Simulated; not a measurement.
The starting structures come from a database of crystals and need not be the phases stable at ambient conditions.

Data:

```yaml
crystal:
  lattice:
    - [4.11412, 0.00000, 0.00000]
    - [0.00000, 4.52716, 0.00000]
    - [0.00000, 0.00000, 5.08125]
  atoms:
    - { symbol: Si, position: [0.50000, 0.75000, 0.34769] }
    - { symbol: Si, position: [0.50000, 0.25000, 0.65231] }
    - { symbol: Si, position: [0.00000, 0.25000, 0.15231] }
    - { symbol: Si, position: [0.00000, 0.75000, 0.84769] }
    - { symbol: O, position: [0.73090, 0.57997, 0.61758] }
    - { symbol: O, position: [0.26910, 0.42003, 0.38242] }
    - { symbol: O, position: [0.76910, 0.07997, 0.88242] }
    - { symbol: O, position: [0.23090, 0.92003, 0.11758] }
    - { symbol: O, position: [0.23090, 0.42003, 0.88242] }
    - { symbol: O, position: [0.76910, 0.57997, 0.11758] }
    - { symbol: O, position: [0.26910, 0.92003, 0.61758] }
    - { symbol: O, position: [0.73090, 0.07997, 0.38242] }
```

Space group of this cell: Pbcn. The cell is taken as given; by r2SCAN its mean pressure is -9.7 GPa.

The current runs along the normal of the first two printed vectors. All runs by the program, plane waves and PAW, without spin-orbit coupling; the base is r2SCAN.

| run | mean pressure (GPa) | gap (eV) | mid-gap κ (1/Å) |
|---|---|---|---|
| base | -9.7 | 6.20 | 0.397 |
| all lengths scaled by 0.98 | 11.2 | 7.33 | 0.444 |
| all lengths scaled by 1.02 | -25.5 | ___ | ___ |
| lda in place of r2scan | -14.4 | 5.27 | 0.375 |
| lengths across the current scaled by 0.98, ions clamped | 4.0 | 6.88 | 0.427 |
| lengths across the current scaled by 1.02, ions clamped | -20.8 | 5.53 | 0.367 |
| lengths along the current scaled by 0.97, ions clamped | -0.1 | ___ | ___ |
| lengths along the current scaled by 1.03, ions clamped | -17.6 | 5.58 | 0.374 |
| pbesol in place of r2scan | -6.9 | ___ | ___ |

Q: What belongs in the gaps?

A: 
- all lengths scaled by 1.02, gap (eV): 5.15
- all lengths scaled by 1.02, mid-gap κ (1/Å): 0.353
- lengths along the current scaled by 0.97, ions clamped, gap (eV): 6.83
- lengths along the current scaled by 0.97, ions clamped, mid-gap κ (1/Å): 0.420
- pbesol in place of r2scan, gap (eV): 5.24
- pbesol in place of r2scan, mid-gap κ (1/Å): 0.369
